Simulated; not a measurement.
Start of a relaxation of (Ga,In)(As,P) alloy cell Ga5In11As3P13 (zinc blende start), prepared with a machine-learned potential:

```
CELL_PARAMETERS angstrom
     -5.84230     5.83379     5.83589
      5.83279    -5.83635     5.82894
      5.83949     5.83354    -5.83845
ATOMIC_POSITIONS crystal
  In 0.00812 0.25176 0.74755
  In 0.00726 0.49173 0.49472
  In 0.99622 0.74652 0.25648
  In 0.26092 0.00413 0.75225
  In 0.98309 0.00801 0.99926
  Ga 0.24706 0.25318 0.50576
  Ga 0.24634 0.50629 0.25349
  Ga 0.50105 0.75238 0.75107
  In 0.26639 0.74838 0.00052
  In 0.49150 0.99027 0.49264
  In 0.50825 0.24753 0.25004
  In 0.73100 0.49707 0.74103
  In 0.50304 0.50314 0.99721
  In 0.73551 0.75096 0.49511
  Ga 0.75467 0.00282 0.24495
  Ga 0.75371 0.24476 0.01204
  P  0.25474 0.49763 0.01690
  P  0.26468 0.74833 0.74648
  P  0.24846 0.01443 0.50022
  P  0.51857 0.25493 0.00334
  As 0.25402 0.26393 0.26342
  P  0.47937 0.50311 0.73659
  P  0.48017 0.73609 0.50138
  P  0.72778 0.99543 0.99898
  P  0.52051 0.00045 0.25312
  As 0.74975 0.24714 0.76343
  P  0.75678 0.50409 0.49885
  As 0.00448 0.75286 0.00021
  P  0.74786 0.76509 0.24988
  P  0.00065 0.99785 0.74802
  P  0.99888 0.23317 0.48542
  P  0.99914 0.48654 0.23965
```

These are PBE (plane waves to 420 eV, PAW) values and carry that method's errors. No spin–orbit coupling. Its k-point mesh 3×3×3, Fermi–Dirac width 0.01 eV.

Held fixed: nothing of the cell; free forces relaxed under 0.03 eV/Å.

**Question.** What does it relax into, and how much energy is released?

**Answer.** The energy falls by 0.162 eV, and the end has space group P1.

```
CELL_PARAMETERS angstrom
     -5.87025     5.85752     5.85647
      5.86064    -5.86224     5.85159
      5.86306     5.85506    -5.86119
ATOMIC_POSITIONS crystal
  In 0.00574 0.25013 0.75017
  In 0.00492 0.49403 0.49553
  In 0.99875 0.75043 0.25487
  In 0.25828 0.00273 0.75110
  In 0.99012 0.00665 0.99981
  Ga 0.24561 0.25358 0.50231
  Ga 0.24688 0.50316 0.25456
  Ga 0.49490 0.74801 0.74705
  In 0.26356 0.74941 0.00179
  In 0.49459 0.99318 0.49639
  In 0.50601 0.24935 0.24947
  In 0.73596 0.49668 0.74290
  In 0.50248 0.50311 0.00016
  In 0.74198 0.75038 0.49672
  Ga 0.75288 0.00065 0.24592
  Ga 0.75157 0.24528 0.00785
  P  0.25400 0.49845 0.01644
  P  0.26081 0.74782 0.74674
  P  0.25058 0.01546 0.49974
  P  0.51709 0.25484 0.00255
  As 0.25206 0.26265 0.26218
  P  0.48133 0.50127 0.73830
  P  0.48361 0.73763 0.50053
  P  0.73136 0.99485 0.99623
  P  0.51914 0.00183 0.25413
  As 0.74957 0.24759 0.76315
  P  0.75589 0.50277 0.49952
  As 0.00260 0.75235 0.99874
  P  0.74917 0.76377 0.24976
  P  0.00197 0.99786 0.74958
  P  0.99812 0.23574 0.48720
  P  0.99848 0.48836 0.23864
```
